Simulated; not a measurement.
Start of a relaxation of cubic HfO2 (0 0 1) on diamond (0 0 1) (film strained to the substrate, faces as cut), prepared with a machine-learned potential:

```xyz
49
Lattice="3.5715 0.0000 0.0251 0.0000 3.5715 -0.0119 -1.2840 1.0933 28.4387" Properties=species:S:1:pos:R:3 pbc="T T T"
C      0.1686     3.4097     1.4239
C      1.9559     1.6241     1.4392
C      0.9948     0.7996     0.6316
C      2.9442     2.4266     0.6443
C      1.9399     3.4190     3.2480
C      0.1546     1.6327     3.2293
C      2.8317     0.7269     2.3765
C      1.0642     2.5291     2.3575
C      0.1402     3.4270     5.0170
C      1.9260     1.6414     5.0357
C      1.0393     0.7452     4.1394
C      2.8275     2.5289     4.1457
C      1.9133     3.4338     6.8138
C      0.1274     1.6481     6.8068
C      2.8123     0.7516     5.9372
C      1.0268     2.5379     5.9188
C      0.1176     3.4386     8.5843
C      1.9029     1.6524     8.6029
C      1.0148     0.7581     7.7076
C      2.8007     2.5437     7.7146
C      1.8957     3.4399    10.3832
C      0.1073     1.6568    10.3761
C      2.7910     0.7620     9.5047
C      1.0052     2.5478     9.4862
C      0.1095     3.4518    12.1466
C      1.8764     1.6473    12.1651
C      0.9965     0.7642    11.2734
C      2.7827     2.5494    11.2937
C      1.9666     3.3554    13.8895
C      0.0042     1.7442    13.8802
C      2.7723     0.7645    13.0991
C      0.9887     2.5520    13.0810
Hf     1.8498     1.5934    18.9738
Hf     0.0821     3.3749    16.4368
Hf     1.7605     1.6400    24.0097
Hf     0.0293     3.3961    21.4730
Hf    -0.0946     3.4704    26.5097
O      0.0738     1.5923    17.6576
O      1.8601     3.3754    17.6786
O      1.8799     3.4323    15.2224
O      0.1301     1.6005    15.2036
O      0.0000     1.6178    22.7482
O      1.7955     3.4093    22.7683
O      1.8296     3.3831    20.2197
O      0.0484     1.5994    20.1968
O     -0.1260     1.7142    27.7551
O      1.6566     3.5454    27.7497
O      1.7144     3.4398    25.3049
O     -0.0559     1.6663    25.2915
```

Calculation: PBE (plane waves to 420 eV, PAW). Scalar-relativistic, without spin–orbit coupling; the runs are not spin-polarised. Its k-point mesh 7×7×1, Fermi–Dirac width 0.05 eV.

Held fixed: cell quantities a, b, gamma; free forces relaxed under 0.04 eV/Å.

Task: What does it relax into, and how much energy is released?

Result: The energy falls by 2.032 eV, and the end has space group C2.

```xyz
49
Lattice="3.5714 0.0001 0.0405 0.0001 3.5715 -0.0221 -1.1629 1.0128 28.6702" Properties=species:S:1:pos:R:3 pbc="T T T"
C      0.2284     3.3073     1.4790
C      2.0086     1.5219     1.5101
C      0.8358     0.9142     0.6673
C      3.1922     2.1268     0.7019
C      1.9938     3.3201     3.3212
C      0.2066     1.5355     3.2761
C      2.8570     0.5976     2.4341
C      1.1491     2.4612     2.4052
C      0.1872     3.3320     5.0682
C      1.9726     1.5461     5.0995
C      1.0866     0.6512     4.2014
C      2.8792     2.4301     4.2117
C      1.9525     3.3430     6.8748
C      0.1665     1.5575     6.8640
C      2.8539     0.6575     6.0079
C      1.0711     2.4461     5.9766
C      0.1477     3.3556     8.6393
C      1.9305     1.5671     8.6706
C      1.0491     0.6702     7.7725
C      2.8351     2.4557     7.7832
C      1.9149     3.3620    10.4458
C      0.1222     1.5831    10.4355
C      2.8144     0.6811     9.5791
C      1.0289     2.4671     9.5477
C      0.1441     3.4153    12.2111
C      1.8518     1.5518    12.2440
C      1.0077     0.6931    11.3260
C      2.7945     2.4774    11.3711
C      2.1591     3.0931    13.9798
C     -0.1996     1.8781    13.9453
C      2.7712     0.6987    13.1684
C      0.9853     2.4899    13.1368
Hf     1.9311     1.6940    19.0999
Hf     0.1559     3.4460    16.5226
Hf     1.8702     1.7274    24.2497
Hf     0.1191     3.5007    21.6435
Hf     0.0379     3.5092    26.7642
O      0.1740     1.6781    17.7089
O      1.9465     3.4724    17.9050
O      1.9300     3.3752    15.3282
O      0.0897     1.6385    15.2642
O      0.1038     1.7221    22.8061
O      1.8871     3.5098    23.0832
O      1.9180     3.4918    20.5120
O      0.1359     1.7049    20.2353
O     -0.0383     1.7053    27.9891
O      1.7959     3.4361    28.0537
O      1.8475     3.5346    25.6099
O      0.0711     1.7363    25.4129
```
